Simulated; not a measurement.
## Step by step: energy of configuration A over configuration B

This concerns the energy of configuration A over configuration B. The value is E(A) − E(B).

A: a layer of C (graphite, P6₃/mmc), 55 atoms, hexagonal cell of 12.32 Å (131.6 Å²), symmetry P1 within 0.02 Å, 2.9 Å thick under 15 Å of vacuum, in-plane vectors held at the crystal's; planes from bottom to top: C50 | H | SiH3, its two faces unlike (dipole correction applied); added, foreign or displaced atoms, above the top plane and within the planes: CH bound through C to 3 C at 1.50 Å; SiH3 bound through Si to 1 C at 2.02 Å; spin state with PBE: run without spin.

B: a layer of C (graphite, P6₃/mmc), 55 atoms, hexagonal cell of 12.32 Å (131.6 Å²), symmetry P1 within 0.02 Å, 4.9 Å thick under 15 Å of vacuum, in-plane vectors held at the crystal's; planes from bottom to top: C50 | H3 | Si | H; added, foreign or displaced atoms, above the top plane: SiH4 with no bond to the solid, its nearest contact Si···C 3.46 Å; spin state with PBE: run without spin.

Method: PAW, neutral cells at 0 K with nuclei at rest, on structures from PBE+D3(BJ). The program runs with its PAW set soft_1. Other levels take these structures. The lattices are those relaxed with PBE+D3(BJ), so at other levels the solids can be strained, which adds to the spread. Larger cells are relaxed from a start prepared with the learned potential CHGNet till forces fall under 0.03 eV/Å, which some starts already meet. A dispersion term (D3(BJ), or D4 for r2SCAN) was computed beside these levels and is taken off wherever the name lacks it. Space groups of crystals are read within 0.01 Å.

Total energies of the cells in eV, at zero smearing width. They compare only within one column; the weights balance every element.

```csv
cell,atoms,weight,PBE,LDA
A: C(0001) layer with CH + SiH3,55,+1,-13243.57160,-12816.21792
B: C(0001) layer with SiH4,55,−1,-13246.48352,-12818.69685
```

PBE: (-13243.57160) − (-13246.48352) = 2.912 eV.

LDA: (-12816.21792) − (-12818.69685) = 2.479 eV.
